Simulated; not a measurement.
OH on monolayer 1H WS2, one in a 3x3 cell, energies for each (79.2 Å²). Energies are against H2O(g) − ½ H2(g), without zero-point or thermal terms; each row is named by its start.

Host crystal: monolayer 1H WS2, with a band gap (PBE, scalar-relativistic without spin-orbit coupling).

Calculation: PBE (plane waves to 420 eV, PAW).

Model: 29-atom slab, 2x2x1 mesh, Fermi-Dirac 0.01 eV, dipole correction, 1 atoms held, the rest relaxed; each run with such symmetry as its start has; spin-polarised, no spin-orbit, no U, no dispersion correction.

A negative adsorption energy means that the adsorbate is more stable on the surface than in its reference. Starts that drift may end in the same place. Heights count from the host atoms within 0.3 Å of the top one.

```
starting site            E_ads (eV)  height (Å)  nearest host atom (Å)  bonded to  change of the vacuum step (eV)  lateral drift (Å)  moment (μB)
-----------------------  ----------  ----------  ---------------------  ---------  ------------------------------  -----------------  -----------
top S                          2.59        1.89                 S 1.99          S                            0.10                0.6          1.0
over W at depth 1.6 Å          2.59        1.87                 S 1.99          S                            0.09                1.3          1.0
hollow S-S-S                   2.59        1.87                 S 1.99          S                            0.09                1.3          1.0
bridge S-S (span 3.2 Å)        2.59        1.87                 S 1.98          S                            0.09                1.3          1.0
```
